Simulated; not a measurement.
Base system: a 16-atom supercell of AlP in the zinc blende structure (space group F-43m, No. 216; a = 5.479 Å) at its relaxed geometry.

Method: r2SCAN (PAW; 500 eV plane waves; without spin-orbit coupling).

Base values:

Mean distance from the defect site to its nearest host atoms: 2.37 Å
Pressure: 0.0 GPa

The change: one Al atom is removed, atoms relaxed at fixed cell, starting from a slightly rattled geometry.

Question: What does the calculation give for the mean distance from the defect site to its nearest host atoms after the change?

Answer: The mean distance from the defect site to its nearest host atoms rises by 0.054 Å to 2.43 Å.

Question: Estimate the effect on the largest displacement of a host atom from its site in the perfect cell.

Answer: The largest displacement of a host atom from its site in the perfect cell comes out as 0.06 Å.

Question: How does this affect the pressure?

Answer: The pressure goes from zero to -0.6 GPa.

The magnetic state is the one reached from the starting moments; the real material's order can differ, and small cells can't hold many antiferromagnetic ones. In so small a cell the defect repeats every few ångströms: this is an ordered compound, not a dilute defect. The mesh was chosen for an insulator and is coarse for the gapless case. The defect cell is spin-polarised and ends with 1.5 μB, a fractional moment that hangs on the mesh and smearing.
